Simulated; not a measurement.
Given:

End structure of the (10-11) surface of Bi2Te3 in its 1x1 cell (cut with top plane Te, bottom plane Te), relaxed from an ideal cut (the real face may reconstruct), outermost plane spacing 0.79 Å in the ideal cut (one of several cuts of this face), with 1 Te a cell over the bulk's ratio, from a spin-polarised start (in the relaxation 1 Te–Te bonds formed):

```xyz
16
Lattice="4.3874 0.0000 0.0000 2.1937 10.1722 0.0000 0.0000 0.0000 27.5000" Properties=species:S:1:pos:R:3 pbc="T T T"
Te     4.3870     9.2987     8.1581
Te     2.1909     5.5414     9.0291
Bi     4.3871     0.8552     9.5590
Bi     4.3841     7.1736    10.2363
Te     2.1927     2.8284    10.9022
Te     2.1917     9.2337    11.8919
Te     4.3890     5.0666    12.8725
Bi     2.1917     1.0493    13.2492
Bi     2.1956     6.7575    14.2508
Te     4.3858     2.7402    14.6275
Te     4.3894     8.7453    15.6081
Te     2.1947     4.9784    16.5978
Bi     4.3906     0.6332    17.2637
Bi     4.3877     6.9516    17.9410
Te     2.1965     2.2654    18.4709
Te     2.1941     8.6803    19.3419
```

Model: 16-atom slab, Bi6Te10, 11.3 Å thick at the start, 6x3x1 mesh, Fermi-Dirac 0.025 eV, dipole correction, all atoms relaxed; held to the part of the start's symmetry that mesh and held atoms allow; spin-polarised from one start with parallel moments (other orders not tried), no spin-orbit, no U. The starting moment vanished.

Question: Predict the gap of the slab on its k-mesh from the program with PBE with D3(BJ) dispersion.

Answer: 0.29 eV

Question: Estimate the highest filled level below the top vacuum level that PBE with D3(BJ) dispersion returns for this input.

Answer: 4.90 eV

Question: Predict the electron affinity (the ionisation potential less the bulk band gap) from PBE with D3(BJ) dispersion.

Answer: 4.56 eV

Question: Predict the ionisation potential (bulk valence edge below the top vacuum level) from PBE with D3(BJ) dispersion.

Answer: 4.82 eV
